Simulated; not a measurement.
**K: response to strain**

Base system: K in the bcc (W type) structure (space group Im-3m, No. 229; a = 5.215 Å; relaxed with 0.1 eV smearing). Axes: x, y, z lie along the cube axes.

Strains are applied to the cell and any free atomic positions relax; under biaxial strain the out-of-plane vector relaxes too.

All numbers come from PBEsol (plane waves to 420 eV, PAW, scalar-relativistic without spin-orbit coupling).

Candidates:
(a) biaxial strain −1.50 %, plane normal [001], relaxed out of plane
(b) biaxial strain −3.00 %, plane normal [001], relaxed out of plane
(c) biaxial strain +2.00 %, plane normal [001], relaxed out of plane
(d) biaxial strain −2.00 %, plane normal [001], relaxed out of plane

Question: Order them by out-of-plane strain, lowest first.

Answer: (c) biaxial strain +2.00 %, plane normal [001], relaxed out of plane (-2.77 %), (a) biaxial strain −1.50 %, plane normal [001], relaxed out of plane (+2.98 %), (d) biaxial strain −2.00 %, plane normal [001], relaxed out of plane (+3.99 %), (b) biaxial strain −3.00 %, plane normal [001], relaxed out of plane (+6.19 %)

No phonon test of stability was made.

The program is a code for electronic structure.
